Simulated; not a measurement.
Band offset of AlP/ZnS (10-10) on AlP by the potential line-up, from a (10-10) superlattice of 4 layers of AlP and 4 of ZnS (both in the wurtzite type), in-plane lattice that of AlP; the cell holds Al8P8Zn8S8 (AlP and ZnS held in this type, which need not be the stable form). Offsets are the edge of ZnS less that of AlP.

Methods: PBE (plane waves to 420 eV, PAW); HSE06 (plane waves to 420 eV, PAW); HSE06 with spin-orbit coupling (plane waves to 420 eV, PAW). Geometries and values that name no level are of the first. Values not marked SOC have no spin–orbit coupling; PBE gaps are too small against experiment. Its k-point mesh 6×4×1, Fermi–Dirac width 0.01 eV. HSE06 ran on meshes of its own (4×3×1, 5×3×3, 4×3×3); its edges and gaps are taken over the mesh and over extra points off it, mostly where PBE has its edges.

```csv
quantity (eV),AlP,ZnS
valence edge over the bulk's mean potential (HSE06),2.303,1.405
conduction edge over the same (HSE06),4.983,4.551
```

In the superlattice the mean electrostatic potential energy in ZnS lies +0.099 eV against that in AlP (PBE).

Work out the offsets and the type of alignment.

Valence: 1.405 − (2.303) + (+0.099) = -0.80 eV. Conduction: 4.551 − (4.983) + (+0.099) = -0.33 eV. The junction is type II (staggered).
